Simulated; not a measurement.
# Converging the k-point mesh at a smearing width of 0.05 eV: Co (Fm-3m, 1 atom in the cell)

```yaml
crystal:
  lattice:
    - [0.00000, 1.76544, 1.76544]
    - [1.76544, 0.00000, 1.76544]
    - [1.76544, 1.76544, 0.00000]
  atoms:
    - { symbol: Co, position: [0.00000, 0.00000, 0.00000], spin: 3.0 }
```
(The spins are starting values, not results.)

Method: PBE (plane waves, PAW).

Base settings: basis.ecutwfc = 420 eV; kpoints.mp_grid.grid = 16 16 16; hamiltonian.xc = pbe; hamiltonian.pseudopotentials = {kind: paw} (the program's default PAW files); magnetization.spin_polarized = true; scf.occupations.method = gaussian; scf.occupations.width = 0.1 eV.

In this ladder: scf.occupations.width = 0.05 eV.

The second cell is the first with its lattice scaled by 0.98.

Only quantities that move along the ladder and can be compared are tabulated.

The count of work is k-points × plane waves × bands × iterations; it is no time. 

The starting cell comes from a database of computed structures (which also holds hypothetical and non-ambient phases and stackings), without a prior relaxation at this level. Its lattice was rescaled by up to half a per cent. With one magnetic atom in the cell only a parallel order is possible. The program's pressure includes its estimate of the finite-basis (Pulay) stress.

```tsv
kpoints.mp_grid.grid	free energy less the last step's (meV/atom)	energy of the compressed cell less the first (meV/atom)	pressure (GPa)	net moment (μB/atom)	count of work / last
6 6 6	-44.31	15.83	-3.14	1.639	0.011
7 7 7	27.45	23.19	0.46	1.758	0.014
8 8 8	-7.17	24.32	-1.16	1.699	0.020
10 10 10	-6.16	24.66	-0.64	1.733	0.033
12 12 12	0.02	24.92	-0.75	1.709	0.050
14 14 14	2.15	19.69	-1.19	1.687	0.072
17 17 17	-0.81	22.04	-1.53	1.673	0.10
21 21 21	0.14	19.54	-1.46	1.675	0.20
26 26 26	0.02	20.60	-1.60	1.670	0.35
31 31 31	-0.02	20.54	-1.70	1.664	0.57
38 38 38	0.00	20.31	-1.72	1.663	1.0
```

Coarsest kpoints.mp_grid.grid that holds the energy of the compressed cell less the first within 1 meV/atom of the last step, with all finer ones: 21 21 21, at 0.20 of the last step's count of work; the step before is off by 1.7 meV/atom.

Coarsest kpoints.mp_grid.grid that holds the pressure within 0.1 GPa of the last step, with all finer ones: 31 31 31; the step before is off by 0.12 GPa.

Coarsest kpoints.mp_grid.grid that holds the free energy within 5 meV/atom of the last step, with all finer ones: 12 12 12, at 0.050 of the last step's count of work; the step before is off by 6.2 meV/atom.

Two neighbours can agree and both be off: 8 8 8 and 10 10 10 differ by 0.33 meV/atom in the energy of the compressed cell less the first, yet lie about 4.3 meV/atom from the last step.

Keys are those of the program.
